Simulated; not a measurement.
# Formation energies hydrides

Each is the energy of the compound less that of its elements in their usual solids (graphite, black P, α-B, solid Br, I and Hg) or diatomic gases, per atom. Values in eV/atom.

Plane-wave PAW calculations with the program, its default PAW set, cutoff 420 eV, 500 eV for r2SCAN. The structures are at rest with PBE; other levels are single points on them. Neutral cells; Fermi-Dirac smearing of at most 0.10 eV in the solids, energies taken to zero width. The lattices are those relaxed with PBE, so at other levels the solids can be strained, which adds to the spread. A dispersion term (D3(BJ), or D4 for r2SCAN) was computed beside these levels and is taken off wherever the name lacks it. The PAW files were made for PBE and serve at the other functionals too. Space groups of crystals are read within 0.01 Å. No zero-point or thermal terms. The structures are the rest points that the relaxations reached, not proven lowest. The runs are scalar-relativistic, without spin-orbit coupling. No search over spin orders was made beyond those shown. K(BH4)2 has an odd number of electrons per formula unit, so a state with a moment may lie lower than the one given. LaFeGeH (P4/nmm); parallel moments †: The state moves with the level: LaFeGeH (P4/nmm) has a net moment, per cell of two formula units, of 5.0 μB with r2SCAN and 3.8 μB with PBE; Fe (bcc) has a net moment of 2.6 μB with r2SCAN and 2.2 μB with PBE. LaFeGeH (P4/nmm); parallel moments †: The state moves with the level: LaFeGeH (P4/nmm) has a net moment, per cell of two formula units, of 2.9 μB with LDA and 3.8 μB with PBE. For some rows: where moments are parallel, another order may lie lower. † marks rows with a model cell or a structure that isn't matched here to a measured phase.

```json
[
 {"system": "LaFeGeH (P4/nmm); parallel moments †", "PBE": "-0.54", "r2SCAN": "-0.59", "PBEsol": "(withheld)", "RPBE": "-0.50", "LDA": "-0.62"},
 {"system": "K(BH4)2 (Fm-3m) †", "PBE": "0.03", "r2SCAN": "0.01", "PBEsol": "0.01", "RPBE": "0.07", "LDA": "-0.06"},
 {"system": "MgCu3H (anti-perovskite); no spin †", "PBE": "0.06", "r2SCAN": "0.08", "PBEsol": "0.03", "RPBE": "0.09", "LDA": "0.00"},
 {"system": "Zr2H3 (Pn-3m) †", "PBE": "-0.51", "r2SCAN": "-0.57", "PBEsol": "-0.59", "RPBE": "-0.42", "LDA": "-0.68"}
]
```

Q: Fill in the missing entries.

A: 
- LaFeGeH (P4/nmm); parallel moments †, PBEsol: -0.58
